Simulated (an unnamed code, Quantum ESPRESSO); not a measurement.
An unnamed-code input for a self-consistent single point of YBrO (P4/nmm, 6 atoms in the cell) (DFT, PBEsol, plane waves, PAW files made with PBE):

Unnamed-code input:
```yaml
crystal:
  lattice:
    - [3.81820900, 0.00000000, 0.00000000]
    - [0.00000000, 3.81820900, 0.00000000]
    - [0.00000000, 0.00000000, 8.59218500]
  atoms:
    - { symbol: Y, position: [0.00000000, 0.50000000, 0.13019000] }
    - { symbol: Y, position: [0.50000000, 0.00000000, 0.86981000] }
    - { symbol: Br, position: [0.00000000, 0.50000000, 0.67878000] }
    - { symbol: Br, position: [0.50000000, 0.00000000, 0.32122000] }
    - { symbol: O, position: [0.00000000, 0.00000000, 0.00000000] }
    - { symbol: O, position: [0.50000000, 0.50000000, 0.00000000] }
kpoints:
  mp_grid: { grid: [7, 7, 3] }
hamiltonian:
  xc: pbesol
  pseudopotentials: { paw: { folder: ./paw }, kind: paw }
scf:
  occupations: { method: fermi_dirac, width: 0.05 eV }
output:
  forces: true
  eigenvalues: true
  stress: true
```

Task: Translate this input to Quantum ESPRESSO.

Result: One input that does it (others would too):

```fortran
&control
  calculation = 'scf',
  outdir = './tmp/',
  pseudo_dir = './',
  verbosity = 'high',
  tprnfor = .true.,
  tstress = .true.,
/
&system
  ibrav = 0,
  nat = 6,
  ntyp = 3,
  ecutwfc = 85,
  occupations = 'smearing',
  smearing = 'fermi-dirac',
  degauss = 0.0036749,
/
&electrons
  conv_thr = 1e-10,
  mixing_beta = 0.3,
/
ATOMIC_SPECIES
Y     88.9058  Y.upf
Br    79.9040  Br.upf
O     15.9990  O.upf
ATOMIC_POSITIONS crystal
Y     0.0000000000    0.5000000000    0.1301900000
Y     0.5000000000    0.0000000000    0.8698100000
Br    0.0000000000    0.5000000000    0.6787800000
Br    0.5000000000    0.0000000000    0.3212200000
O     0.0000000000    0.0000000000    0.0000000000
O     0.5000000000    0.5000000000    0.0000000000
K_POINTS automatic
7 7 3  0 0 0
CELL_PARAMETERS angstrom
   3.8182090000     0.0000000000     0.0000000000
   0.0000000000     3.8182090000     0.0000000000
   0.0000000000     0.0000000000     8.5921850000
```

Basis settings and potentials, where a program has them, do not carry over. This input uses DFT, PBEsol, plane waves, PseudoDojo standard norm-conserving (PBESOL) pseudopotentials.

The starting cell comes from a database of computed structures (which also holds hypothetical and non-ambient phases and stackings), without a prior relaxation at this level. Its lattice was rescaled by a random factor within 2.5 % of one.
